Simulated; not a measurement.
Partial pair distribution functions of a relaxed model of amorphous silicon oxynitride (Si24O36N8), broadened by 0.06 Å; density 2.49 g/cm³. Computed with PBE, scalar-relativistic without spin-orbit coupling (plane waves to 420 eV, PAW).

It comes from a melt-quench run on a machine-learned potential (CHGNet), relaxed afterwards by DFT. O and N atoms were pushed apart under 1.9 Å during the dynamics, to hinder bonds among them. The hot cell started wider than the set density and was brought back towards it in steps. It is the lowest in DFT energy of 2 quenches. It is a model cell: composition and starting density were chosen by hand, and all elements were melted together. No dispersion term was used. A short ab initio anneal came between quench and relaxation. Its density started from a set value of 2.55 and ended at 2.49 g/cm³. The simulated quench (nominally 91 K/ps over its main leg) is rapid and tends to freeze in more defects than a deposited or slowly cooled glass has. One small periodic cell is one sample of the glass; other quenches scatter about these values. The volume was free in the relaxation, at fixed shape. Stress components on the final sampling reach 2.2 GPa.

```json
[
 {"r (Å)": "1.40", "g Si-O": "0.02", "g Si-N": "0.00", "g Si-Si": "0.00", "g O-O": "0.00"},
 {"r (Å)": "1.50", "g Si-O": "1.32", "g Si-N": "0.10", "g Si-Si": "0.00", "g O-O": "0.00"},
 {"r (Å)": "1.60", "g Si-O": "11.25", "g Si-N": "3.29", "g Si-Si": "0.00", "g O-O": "0.00"},
 {"r (Å)": "1.70", "g Si-O": "9.01", "g Si-N": "13.85", "g Si-Si": "0.00", "g O-O": "0.00"},
 {"r (Å)": "1.80", "g Si-O": "0.71", "g Si-N": "10.10", "g Si-Si": "0.00", "g O-O": "0.00"},
 {"r (Å)": "1.90", "g Si-O": "0.01", "g Si-N": "1.54", "g Si-Si": "0.00", "g O-O": "0.00"},
 {"r (Å)": "2.00", "g Si-O": "0.00", "g Si-N": "0.65", "g Si-Si": "0.00", "g O-O": "0.00"},
 {"r (Å)": "2.10", "g Si-O": "0.00", "g Si-N": "0.16", "g Si-Si": "0.00", "g O-O": "0.00"},
 {"r (Å)": "2.20", "g Si-O": "0.00", "g Si-N": "0.00", "g Si-Si": "0.00", "g O-O": "0.00"},
 {"r (Å)": "2.30", "g Si-O": "0.00", "g Si-N": "0.00", "g Si-Si": "0.08", "g O-O": "0.03"},
 {"r (Å)": "2.40", "g Si-O": "0.00", "g Si-N": "0.00", "g Si-Si": "0.61", "g O-O": "0.42"},
 {"r (Å)": "2.50", "g Si-O": "0.01", "g Si-N": "0.00", "g Si-Si": "0.56", "g O-O": "1.62"},
 {"r (Å)": "2.60", "g Si-O": "0.07", "g Si-N": "0.00", "g Si-Si": "0.32", "g O-O": "3.92"},
 {"r (Å)": "2.70", "g Si-O": "0.05", "g Si-N": "0.00", "g Si-Si": "0.26", "g O-O": "4.31"},
 {"r (Å)": "2.80", "g Si-O": "0.09", "g Si-N": "0.00", "g Si-Si": "1.19", "g O-O": "2.44"},
 {"r (Å)": "2.90", "g Si-O": "0.29", "g Si-N": "0.00", "g Si-Si": "2.40", "g O-O": "1.17"},
 {"r (Å)": "3.00", "g Si-O": "0.43", "g Si-N": "0.13", "g Si-Si": "4.32", "g O-O": "0.52"},
 {"r (Å)": "3.10", "g Si-O": "0.58", "g Si-N": "0.24", "g Si-Si": "3.07", "g O-O": "0.55"},
 {"r (Å)": "3.20", "g Si-O": "0.73", "g Si-N": "0.12", "g Si-Si": "1.80", "g O-O": "0.59"},
 {"r (Å)": "3.30", "g Si-O": "0.84", "g Si-N": "0.94", "g Si-Si": "0.91", "g O-O": "0.68"},
 {"r (Å)": "3.40", "g Si-O": "1.10", "g Si-N": "1.12", "g Si-Si": "0.22", "g O-O": "0.68"},
 {"r (Å)": "3.50", "g Si-O": "1.46", "g Si-N": "1.85", "g Si-Si": "0.12", "g O-O": "0.74"},
 {"r (Å)": "3.60", "g Si-O": "1.41", "g Si-N": "1.68", "g Si-Si": "0.30", "g O-O": "0.61"},
 {"r (Å)": "3.70", "g Si-O": "1.31", "g Si-N": "1.26", "g Si-Si": "0.35", "g O-O": "0.48"},
 {"r (Å)": "3.80", "g Si-O": "1.43", "g Si-N": "1.10", "g Si-Si": "0.49", "g O-O": "0.74"},
 {"r (Å)": "3.90", "g Si-O": "1.45", "g Si-N": "1.23", "g Si-Si": "0.43", "g O-O": "0.74"},
 {"r (Å)": "4.00", "g Si-O": "1.59", "g Si-N": "1.38", "g Si-Si": "0.29", "g O-O": "0.62"},
 {"r (Å)": "4.10", "g Si-O": "1.61", "g Si-N": "1.90", "g Si-Si": "0.47", "g O-O": "0.83"},
 {"r (Å)": "4.20", "g Si-O": "1.93", "g Si-N": "1.37", "g Si-Si": "1.15", "g O-O": "0.84"},
 {"r (Å)": "4.30", "g Si-O": "1.57", "g Si-N": "1.01", "g Si-Si": "1.44", "g O-O": "0.67"},
 {"r (Å)": "4.40", "g Si-O": "1.32", "g Si-N": "1.60", "g Si-Si": "1.33", "g O-O": "0.74"},
 {"r (Å)": "4.50", "g Si-O": "0.73", "g Si-N": "1.57", "g Si-Si": "1.29", "g O-O": "0.97"},
 {"r (Å)": "4.60", "g Si-O": "0.44", "g Si-N": "0.94", "g Si-Si": "1.03", "g O-O": "1.00"},
 {"r (Å)": "4.70", "g Si-O": "0.45", "g Si-N": "0.64", "g Si-Si": "0.72", "g O-O": "1.02"},
 {"r (Å)": "4.80", "g Si-O": "0.58", "g Si-N": "0.38", "g Si-Si": "1.22", "g O-O": "1.32"}
]
```

Within 1.90 Å each Si has 3.00 O neighbours on average.
